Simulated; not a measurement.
Al (fcc), Σ5 (310) [001] symmetric tilt. One Na atom replaces one Al atom in a bicrystal of 28 atoms (one solute to 26 Å² of one boundary, a high coverage); atoms relaxed, cell held. Energies count from the site farthest from both boundaries, which lies only 4.3 Å away; negative means that the solute is drawn to the site. The cell is neutral. k-points: Γ-centred 5×8×2 mesh; occupations: Fermi-Dirac, 0.10 eV; spin polarisation not allowed. Spin-orbit coupling is left out.

Sites tried, by distance from the nearest boundary plane (Å): 0.00, 0.00, 1.30, 1.79.

Q: Does Na segregate by PBE, and with what energy at each site?

A: 0.00 Å: -0.90 eV; 0.00 Å: 0.11 eV; 1.30 Å: -0.06 eV; 1.79 Å: -0.90 eV. The most favoured site tried binds it by 0.90 eV.
